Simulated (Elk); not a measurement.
**A self-consistent single point of Ta2Co (I4/mcm, 6 atoms in the cell) with Elk**

Level of theory: PBEsol, all-electron FP-LAPW, Elk's shipped species files, default APW+lo basis in Elk 10.2.4.

Input as run:

```
tasks
  0

xctype
  22

rmtscf
  0.88

swidth
  0.00367493

maxscl
  100

avec
   -5.7488114328    5.7488114328    4.6917364332
    5.7488114328   -5.7488114328    4.6917364332
    5.7488114328    5.7488114328   -4.6917364332

sppath
  './'

atoms
  2
  'Ta.in'
  4
  0.1613500000  0.6613500000  0.8227000000    0.0 0.0 0.0
  0.8386500000  0.3386500000  0.1773000000    0.0 0.0 0.0
  0.6613500000  0.8386500000  0.5000000000    0.0 0.0 0.0
  0.3386500000  0.1613500000  0.5000000000    0.0 0.0 0.0
  'Co.in'
  2
  0.7500000000  0.7500000000  0.0000000000    0.0 0.0 0.0
  0.2500000000  0.2500000000  0.0000000000    0.0 0.0 0.0

ngridk
  6 6 6
```

Output (repeated stretches shortened):

```
│ Elk code version 10.2.4 │

All units are atomic (Hartree, Bohr, etc.)

│ Ground-state run starting from atomic densities │

Lattice vectors :
  -5.748811433       5.748811433       4.691736433
   5.748811433      -5.748811433       4.691736433
   5.748811433       5.748811433      -4.691736433

Unit cell volume      :    620.2256534
Brillouin zone volume :   0.3999354301

Muffin-tin inner radius fraction :   0.1000000000E-01

Nuclei treated as point charges

Species :    1 (Ta)
 parameters loaded from : Ta.in
 name : tantalum
 nuclear charge    :   -73.00000000
 electronic charge :    73.00000000
 atomic mass :    329847.8433
 muffin-tin radius :    2.464000000
 number of radial points in muffin-tin :    697
 atomic positions (lattice), magnetic fields (Cartesian) :
   1 :  -0.33865000  0.16135000 -0.17730000    0.00000000  0.00000000  0.00000000
   2 :   0.33865000 -0.16135000  0.17730000    0.00000000  0.00000000  0.00000000
   3 :   0.16135000  0.33865000  0.50000000    0.00000000  0.00000000  0.00000000
   4 :  -0.16135000 -0.33865000  0.50000000    0.00000000  0.00000000  0.00000000

Species :    2 (Co)
 parameters loaded from : Co.in
 name : cobalt
 nuclear charge    :   -27.00000000
 electronic charge :    27.00000000
 atomic mass :    107428.6517
 muffin-tin radius :    2.112000000
 number of radial points in muffin-tin :    497
 atomic positions (lattice), magnetic fields (Cartesian) :
   1 :   0.25000000  0.25000000  0.00000000    0.00000000  0.00000000  0.00000000
   2 :  -0.25000000 -0.25000000  0.00000000    0.00000000  0.00000000  0.00000000

Total number of atoms per unit cell :    6

Spin treatment :
 spin-unpolarised

Number of Bravais lattice symmetries :   16
Number of crystal symmetries         :   16
Crystal has inversion symmetry
Real symmetric eigensolver will be used

k-point grid :      6     6     6
k-point offset :    0.000000000       0.000000000       0.000000000
   [... lines left out ...]
Maximum |G| for potential and density :    12.00000000
 potential will be trimmed for |G| > 2 gkmax
Constant for pseudocharge density :    7
Radial integration step length :    4

G-vector grid sizes :     36    36    36
Number of G-vectors :    17965

Maximum angular momentum used for
 APW functions                      :    8
 outer part of muffin-tin           :    6
 inner part of muffin-tin           :    1

Total nuclear charge    :   -346.0000000
Total core charge       :    208.0000000
Total valence charge    :    138.0000000
Total excess charge     :    0.000000000
Total electronic charge :    346.0000000

Effective Wigner radius, rₛ :   0.7535782219

Number of empty states         :   24
Total number of valence states :   93
Total number of core states    :  208

Total number of local-orbitals :  142

Exchange-correlation functional :     22     0     0
 PBEsol, Phys. Rev. Lett. 100, 136406 (2008)
 gradient requirement :    1
 generalised gradient approximation (GGA)

Smearing type :    3
 Fermi-Dirac
Smearing width :   0.3674930000E-02
Effective electronic temperature (K) :    1160.451112

Mixing type :    3
 Broyden mixing, J. Phys. A: Math. Gen. 17, L317 (1984)

Kohn-Sham potential initialised from atomic data
│ Self-consistent loop started │
│ Loop number : 1 │
 total energy                :     -65249.7748403
│ Loop number : 2 │
 total energy                :     -65250.2469112
RMS change in Kohn-Sham potential (target) :   0.5375076564     (  0.1000000000E-05)
Absolute change in total energy (target)   :   0.4720709321     (  0.1000000000E-03)
│ Loop number : 3 │
 total energy                :     -65260.9797308
RMS change in Kohn-Sham potential (target) :   0.4909956045     (  0.1000000000E-05)
Absolute change in total energy (target)   :    10.85083734     (  0.1000000000E-03)
│ Loop number : 4 │
 total energy                :     -65266.8376790
RMS change in Kohn-Sham potential (target) :   0.3551725409     (  0.1000000000E-05)
Absolute change in total energy (target)   :    8.570657513     (  0.1000000000E-03)
│ Loop number : 5 │
 total energy                :     -65270.7819947
RMS change in Kohn-Sham potential (target) :   0.2398674843     (  0.1000000000E-05)
Absolute change in total energy (target)   :    6.086980088     (  0.1000000000E-03)
   [... lines left out ...]
Absolute change in total energy (target)   :   0.1567916428E-02 (  0.1000000000E-03)
│ Loop number : 15 │
 total energy                :     -65270.7288466
RMS change in Kohn-Sham potential (target) :   0.4354480896E-05 (  0.1000000000E-05)
Absolute change in total energy (target)   :   0.3545811778E-03 (  0.1000000000E-03)
│ Loop number : 16 │
 total energy                :     -65270.7286100
RMS change in Kohn-Sham potential (target) :   0.1832535592E-05 (  0.1000000000E-05)
Absolute change in total energy (target)   :   0.3252966053E-03 (  0.1000000000E-03)
│ Loop number : 17 │
 total energy                :     -65270.7285912
RMS change in Kohn-Sham potential (target) :   0.1433193755E-05 (  0.1000000000E-05)
Absolute change in total energy (target)   :   0.1000820776E-03 (  0.1000000000E-03)
│ Loop number : 18 │
 total energy                :     -65270.7286791
RMS change in Kohn-Sham potential (target) :   0.1497924752E-06 (  0.1000000000E-05)
Absolute change in total energy (target)   :   0.6290181045E-04 (  0.1000000000E-03)
Convergence targets achieved

│ Loop number : 19 │

Energies :
 Fermi                       :     0.431709471484
 sum of eigenvalues          :     -39809.0257325
 electron kinetic            :      72965.2435346
 core electron kinetic       :      70338.3811672
 Coulomb                     :     -136867.028293
 Coulomb potential           :     -110972.585141
 nuclear-nuclear             :     -5356.72275015
 electron-nuclear            :     -152048.025943
 Hartree                     :      20537.7204010
 Madelung                    :     -81380.7357219
 xc potential                :     -1801.68412570
 exchange                    :     -1346.33684495
 correlation                 :     -22.6005249597
 electron entropic           :    -0.656398632341E-02
 total energy                :     -65270.7286918

Density of states at Fermi energy :    145.5737982
 (states/Hartree/unit cell)

Estimated indirect band gap :   0.1214114501E-02
 from k-point     18 to k-point     15
Estimated direct band gap   :   0.4953571639E-02
 at k-point     13

Charges :
 core                        :    208.0000000
 valence                     :    138.0000000
 interstitial                :    11.76953829
 muffin-tins (core leakage)
  species :    1 (Ta)
   atom    1                 :    70.69881133     (  0.2444417433E-05)
   atom    2                 :    70.69881133     (  0.2444417433E-05)
   atom    3                 :    70.69881133     (  0.2444417433E-05)
   atom    4                 :    70.69881133     (  0.2444417433E-05)
  species :    2 (Co)
   atom    1                 :    25.71760821     (  0.2113439704E-02)
   atom    2                 :    25.71760821     (  0.2113439704E-02)
 total in muffin-tins        :    334.2304617
 total calculated charge     :    345.9839499
 total charge                :    346.0000000
 error                       :   0.1605008592E-01

│ Self-consistent loop stopped │
```

The run converged in 19 iterations. The count includes the last loop, which Elk runs after its targets are met.

The starting cell comes from a database of computed structures (which also holds hypothetical and non-ambient phases and stackings), without a prior relaxation at this level. Spin-orbit coupling is off. Spin polarisation is off. Values depend on the basis (sphere radii, cutoffs, local orbitals), which need not be converged. The log's line on a gap gives a spacing of levels on this mesh, which the program prints for metals too.
